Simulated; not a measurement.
**Sn, point defects**

Base system: a 16-atom supercell of Sn in the diamond structure (space group Fd-3m, No. 227) at its relaxed geometry.

```
CELL_PARAMETERS angstrom
      0.00000     6.65536     6.65536
      6.65536     0.00000     6.65536
      6.65536     6.65536     0.00000
ATOMIC_POSITIONS crystal
  Sn 0.12500 0.12500 0.12500
  Sn 0.12500 0.12500 0.62500
  Sn 0.12500 0.62500 0.12500
  Sn 0.12500 0.62500 0.62500
  Sn 0.62500 0.12500 0.12500
  Sn 0.62500 0.12500 0.62500
  Sn 0.62500 0.62500 0.12500
  Sn 0.62500 0.62500 0.62500
  Sn 0.00000 0.00000 0.00000
  Sn 0.00000 0.00000 0.50000
  Sn 0.00000 0.50000 0.00000
  Sn 0.00000 0.50000 0.50000
  Sn 0.50000 0.00000 0.00000
  Sn 0.50000 0.00000 0.50000
  Sn 0.50000 0.50000 0.00000
  Sn 0.50000 0.50000 0.50000
```

One neutral defect a cell, atoms relaxed at fixed cell.

All numbers come from PBE (PAW; 420 eV plane waves; scalar-relativistic without spin-orbit coupling).

```tsv
case	largest displacement of a host atom from its site in the perfect cell	pressure
perfect supercell	–	0.0 GPa
Sn interstitial (started 2.72 Å from the nearest host atom), symmetric start	0.08 Å	2.9 GPa
Sn interstitial (started 2.88 Å from the nearest host atom)	0.08 Å	2.8 GPa
H interstitial (started 2.72 Å from the nearest host atom)	0.97 Å	0.0 GPa
```

The cell is small, so the values are those of an ordered compound at a high defect concentration; dilute-limit values will differ. Defects with a symmetric start kept the site's symmetry and may sit on a saddle; the others started slightly shaken. All final runs are without spin polarisation.
